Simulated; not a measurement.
Cell and atoms of amorphous Si₃₀N₄₁Sc:

```
ScN41Si30
1.0
    9.33391     0.00000     0.00000
    0.00000     9.33391     0.00000
    0.00000     0.00000     9.33391
Si N Sc
30 41 1
Direct
  0.58779   0.49060   0.95305
  0.80771   0.56384   0.18440
  0.87903   0.75346   0.62175
  0.29424   0.58954   0.40343
  0.12222   0.89385   0.36048
  0.04955   0.96637   0.75291
  0.43759   0.57768   0.65441
  0.92242   0.34982   0.40177
  0.15695   0.64135   0.72439
  0.33350   0.32372   0.78536
  0.71834   0.49103   0.63211
  0.43883   0.04066   0.13598
  0.22131   0.30643   0.25412
  0.65107   0.27936   0.21365
  0.89420   0.54595   0.87047
  0.17022   0.10939   0.02145
  0.92294   0.11625   0.22758
  0.50947   0.81848   0.89241
  0.17538   0.15146   0.53347
  0.07428   0.33222   0.98876
  0.85380   0.85765   0.29509
  0.60894   0.03656   0.38316
  0.71736   0.00475   0.71301
  0.11804   0.60477   0.09786
  0.44943   0.31960   0.48367
  0.56797   0.78124   0.55969
  0.03649   0.63226   0.40408
  0.22148   0.84083   0.91516
  0.60872   0.16789   0.90177
  0.91092   0.26200   0.71958
  0.22185   0.99384   0.46041
  0.78024   0.01973   0.31542
  0.44280   0.67902   0.46128
  0.15811   0.42810   0.12674
  0.59151   0.15375   0.08733
  0.18377   0.83095   0.72840
  0.96991   0.63495   0.72920
  0.93100   0.59106   0.04827
  0.91613   0.52079   0.33330
  0.72457   0.67186   0.56836
  0.75579   0.17524   0.77829
  0.28584   0.14369   0.16787
  0.04121   0.13525   0.66591
  0.48942   0.74094   0.72277
  0.55860   0.21843   0.37331
  0.49988   0.93638   0.27265
  0.72028   0.51408   0.82152
  0.62032   0.95832   0.55239
  0.74391   0.72926   0.23253
  0.34498   0.41540   0.35226
  0.17263   0.68820   0.27421
  0.54662   0.43983   0.58938
  0.15876   0.59348   0.52953
  0.37715   0.90981   0.00174
  0.08899   0.25569   0.38896
  0.29759   0.50778   0.74457
  0.01054   0.94150   0.22477
  0.21433   0.24468   0.89999
  0.82690   0.27201   0.26894
  0.33010   0.24045   0.60782
  0.01166   0.18760   0.08220
  0.97062   0.38032   0.85053
  0.50137   0.32896   0.87726
  0.53213   0.66423   0.99486
  0.09667   0.97051   0.93349
  0.87339   0.90813   0.71529
  0.96247   0.79607   0.44954
  0.65834   0.45111   0.13207
  0.59720   0.97947   0.85021
  0.85387   0.36888   0.57510
  0.19031   0.66817   0.94795
  0.52647   0.72771   0.20976
```

Methods: PBE, scalar-relativistic without spin-orbit coupling; r2SCAN, scalar-relativistic without spin-orbit coupling; HSE06, scalar-relativistic without spin-orbit coupling. Neutral PBE cell, which sets geometry, pressure and energy: sampling: a 2×2×2 Γ-centred mesh; Fermi-Dirac width 0.02 eV; no spin polarisation. Exact exchange is cut at the faces of this 9 Å cell, which leaves hybrid gaps a finite-size error.

The cell was made by melting and quenching with the CHGNet potential and then relaxed with DFT. N atoms were pushed apart under 1.9 Å during the dynamics, to hinder bonds among them. The hot cell started wider than the set density and was brought back towards it in steps. It is the lowest in DFT energy of 2 quenches. It is a model cell: composition and starting density were chosen by hand, and all elements were melted together. No dispersion term was used. Its density was set to 2.985 g/cm³ and ended there. Cooling (nominally 300 K/ps over its main leg) ran many orders faster than in experiment, which tends to leave more defects and strain. One small periodic cell is one sample of the glass; other quenches scatter about these values. The volume was held where the preparation left it.

Task: Give the pressure and the spacing of the highest filled and lowest empty levels.

Result: 
The pressure on a 2×2×2 Γ-centred mesh is 1.24 GPa, the largest force and stress component on that mesh (the relaxation ran on the zone centre alone) comes out as 0.10 eV/Å and 3.4 GPa and the level gap on a 2×2×2 Γ-centred mesh (PBE) is 2.49 eV. The level gap at the zone centre (PBE) is 2.55 eV and the level gap at the zone centre (r2SCAN) is 2.95 eV. The level gap at the zone centre (HSE06) is 3.88 eV and the distance between the nearest levels spread over more than a fifth of the atoms or a third of the atoms of their main element (six at least) (PBE, zone centre) is 2.73 eV.

Task: At PBE and the zone centre, how localised are the states just below and above the Fermi level (participation number: the atoms over which a state spreads)?

Result: The highest filled state is spread over 10.3 atoms' worth, largest on N58, with weights by element (charge in smoothed Voronoi cells) N 0.90, Si 0.10, Sc 0.00. The lowest empty state is spread over 9.5 atoms' worth, largest on Sc72, with weights by element (charge in smoothed Voronoi cells) N 0.40, Si 0.31, Sc 0.29.

Bonds are counted up to Si-Si 2.60 Å, Si-N 2.26 Å, Si-Sc 2.93 Å, N-N 1.70 Å, N-Sc 2.65 Å, Sc-Sc 3.41 Å. Two cations that share two anions don't count as bonded, nor two that share one unless they lie closer than Si-Si 2.38 Å, Si-Sc 2.85 Å, Sc-Sc 3.32 Å.

Added carriers, by PBE, scalar-relativistic without spin-orbit coupling run with an electronic-structure code on the zone centre alone. Charged cells keep the cell fixed and stand in a uniform background, with no image correction, at a width of 0.01 eV; where the count is odd the moment is locked at 1 μB, unless the neutral cell bore moments. Each starts from the undistorted neutral geometry alone. PBE's self-interaction favours spread-out carriers, so it can miss traps that a hybrid finds.

Task: What happens at PBE when the cell takes an extra electron and the atoms relax?

Result: Relaxation lowers the charged cell by 0.61 eV. The largest moves are Si4 0.24 Å, N51 0.21 Å, N53 0.16 Å, N33 0.15 Å. The level that holds the added charge spreads over 6.5 atoms' worth, most on Si4 (weight 0.26): a partly localised carrier. No bond crosses its cut-off with a change of over 0.15 Å (metal-metal contacts aside). Made neutral again at that geometry, the cell lies +1.03 eV from the neutral start.

Task: What happens at PBE when the cell takes a hole and the atoms relax?

Result: Relaxation lowers the charged cell by 0.12 eV. The largest moves are N43 0.06 Å, Si16 0.05 Å, N66 0.04 Å, N58 0.03 Å. The level that was emptied spreads over 10.5 atoms' worth, most on N58 (weight 0.21): a partly localised carrier. No bond crosses its cut-off with a change of over 0.15 Å (metal-metal contacts aside). Made neutral again at that geometry, the cell lies +0.15 eV from the neutral start.

A PBE run started with 1 μB on atoms that lack a bond or may hold spare charge lost its moments; other starts weren't tried.
